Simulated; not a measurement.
## Rh under a change: pressure 50 GPa

Start from Rh in the fcc (Cu type) structure (space group Fm-3m, No. 225; a = 3.800 Å).

It is then changed as follows: a hydrostatic pressure of 50 GPa.

All numbers come from DFT with r2SCAN, PAW potentials and a 500 eV plane-wave cutoff, no SOC. Γ-centred 21×21×21 mesh, Fermi–Dirac width 0.05 eV.

The volume per atom drops by 1.65 Å³, from 13.72 Å³ to 12.07 Å³ and the density grows by 1.70 g/cm³, from 12.46 g/cm³ to 14.16 g/cm³. The lattice parameter a shrinks by 0.159 Å, from 3.800 Å to 3.641 Å and the shortest interatomic distance shrinks by 0.112 Å, from 2.687 Å to 2.575 Å. The enthalpy H = E + PV relative to the base's energy amounts to +3.99 eV/atom and the band gap is still zero.

Load acts through the strain it causes; cell and atoms are relaxed under it. No phonon test of stability was made. No other phases were tried under pressure. The final runs are not spin-polarised.
